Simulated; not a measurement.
# A computed series for MoSe2: element substitutions

Take MoSe2 in the 2H-MoS2 type structure (space group P6_3/mmc, No. 194; layered, stacked along the Cartesian z axis) as the base.

```yaml
crystal:
  lattice:
    - [3.22771, 0.00000, 0.00000]
    - [-1.61385, 2.79528, 0.00000]
    - [0.00000, 0.00000, 12.34687]
  atoms:
    - { symbol: Mo, position: [0.33333, 0.66667, 0.25000] }
    - { symbol: Mo, position: [0.66667, 0.33333, 0.75000] }
    - { symbol: Se, position: [0.33333, 0.66667, 0.61470] }
    - { symbol: Se, position: [0.66667, 0.33333, 0.11470] }
    - { symbol: Se, position: [0.66667, 0.33333, 0.38530] }
    - { symbol: Se, position: [0.33333, 0.66667, 0.88530] }
```

Each row replaces one element on all its sites; cell and atoms are relaxed.

Calculations: DFT with PBEsol-D3(BJ), PAW potentials and a 420 eV plane-wave cutoff, without spin-orbit coupling.

```json
[
 {"variant": "base", "c/a ratio": "3.825", "density": "7.57 g/cm³"},
 {"variant": "Se → Ir", "c/a ratio": "4.827", "density": "18.92 g/cm³"},
 {"variant": "Se → As", "c/a ratio": "4.245", "density": "8.11 g/cm³"},
 {"variant": "Mo → Ru", "c/a ratio": "3.399", "density": "7.77 g/cm³"}
]
```

Whether these cells are dynamically stable was not tested. As relaxed here, MoIr2, MoAs2 and RuSe2 are hypothetical phases, not in the database extracts checked. All final runs are without spin polarisation. MoIr2 changed shape or symmetry markedly on relaxing and may have left the parent's structure type. MoAs2 and RuSe2 have a high density of states at the Fermi level and may be magnetic at this level.
